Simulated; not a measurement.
Starting structure for H2S on the 1x1 (10-10) surface of wurtzite ZnO (cut with top plane O + Zn), one in a 2x1 cell, started at the site 'top Zn #2'.

Host crystal: wurtzite ZnO, with a band gap (PBE, scalar-relativistic without spin-orbit coupling).

```yaml
crystal:
  lattice:
    - [6.55898, 0.00000, 0.00000]
    - [0.00000, 5.29379, 0.00000]
    - [0.00000, 0.00000, 28.50000]
  atoms:
    - { symbol: O, position: [0.25000, 0.37743, 0.33452] }
    - { symbol: O, position: [0.75000, 0.37743, 0.33452] }
    - { symbol: Zn, position: [0.25000, 0.03125, 0.34633] }
    - { symbol: Zn, position: [0.75000, 0.03125, 0.34633] }
    - { symbol: O, position: [0.00000, 0.87215, 0.36753] }
    - { symbol: O, position: [0.50000, 0.87215, 0.36753] }
    - { symbol: Zn, position: [0.00000, 0.49479, 0.36289] }
    - { symbol: Zn, position: [0.50000, 0.49479, 0.36289] }
    - { symbol: O, position: [0.00000, 0.37176, 0.43285] }
    - { symbol: O, position: [0.50000, 0.37176, 0.43285] }
    - { symbol: Zn, position: [0.00000, 0.99599, 0.43628] }
    - { symbol: Zn, position: [0.50000, 0.99599, 0.43628] }
    - { symbol: O, position: [0.25000, 0.87015, 0.46746] }
    - { symbol: O, position: [0.75000, 0.87015, 0.46746] }
    - { symbol: Zn, position: [0.25000, 0.49048, 0.46515] }
    - { symbol: Zn, position: [0.75000, 0.49048, 0.46515] }
    - { symbol: O, position: [0.25000, 0.37015, 0.53254] }
    - { symbol: O, position: [0.75000, 0.37015, 0.53254] }
    - { symbol: Zn, position: [0.25000, 0.99048, 0.53485] }
    - { symbol: Zn, position: [0.75000, 0.99048, 0.53485] }
    - { symbol: O, position: [0.00000, 0.87176, 0.56715] }
    - { symbol: O, position: [0.50000, 0.87176, 0.56715] }
    - { symbol: Zn, position: [0.00000, 0.49599, 0.56372] }
    - { symbol: Zn, position: [0.50000, 0.49599, 0.56372] }
    - { symbol: O, position: [0.00000, 0.37215, 0.63247] }
    - { symbol: O, position: [0.50000, 0.37215, 0.63247] }
    - { symbol: Zn, position: [0.00000, 0.99479, 0.63711] }
    - { symbol: Zn, position: [0.50000, 0.99479, 0.63711] }
    - { symbol: O, position: [0.25000, 0.87743, 0.66548] }
    - { symbol: O, position: [0.75000, 0.87743, 0.66548] }
    - { symbol: Zn, position: [0.25000, 0.53125, 0.65367] }
    - { symbol: Zn, position: [0.75000, 0.53125, 0.65367] }
    - { symbol: S, position: [0.50000, 0.99479, 0.73636] }
    - { symbol: H, position: [0.64179, 0.17802, 0.73987] }
    - { symbol: H, position: [0.64179, 0.81155, 0.73987] }
```

The numbers are results of PBE with D3(BJ) dispersion (plane waves to 420 eV, PAW), not measurements.

Set-up: 35 atoms, 9.4 Å thick at the start under the adsorbate (thin: gaps and levels are the slab's own); mesh 3x4x1; 0.01 eV smearing; dipole correction on; 16 atoms held, the rest relaxed; no symmetry held; no spin, no spin-orbit, no U. Held atoms (counted from 1): 1, 2, 3, 4, 5, 6, 7, 8, 9, 10, 11, 12, 13, 14, 15, 16.

Task: Which atoms move most when this structure relaxes, how far, and what energy is gained?

Result: the energy falls by 2.24 eV; the adsorbate came apart. At the end it is bonded to O + Zn. In D3-corrected PBE it is, or lies within 0.03 eV of, the lowest of the starts that converged. Moves over a fifth of the largest (Å, atoms counted from 1):

```json
[
 {"atom": "S33", "Δx": "1.55", "Δy": "1.46", "Δz": "0.07"},
 {"atom": "H34", "Δx": "1.96", "Δy": "0.52", "Δz": "0.20"},
 {"atom": "H35", "Δx": "0.70", "Δy": "0.72", "Δz": "-1.33"},
 {"atom": "Zn32", "Δx": "0.00", "Δy": "-0.29", "Δz": "0.46"}
]
```

Path of the relaxation:

| step | E − E_final (eV) |
|---|---|
| 1 | 2.245 |
| 4 | 1.602 |
| 8 | 1.304 |
| 11 | 1.130 |
| 15 | 0.597 |
| 18 | 0.039 |
| 22 | 0.002 |
| 25 | 0.000 |
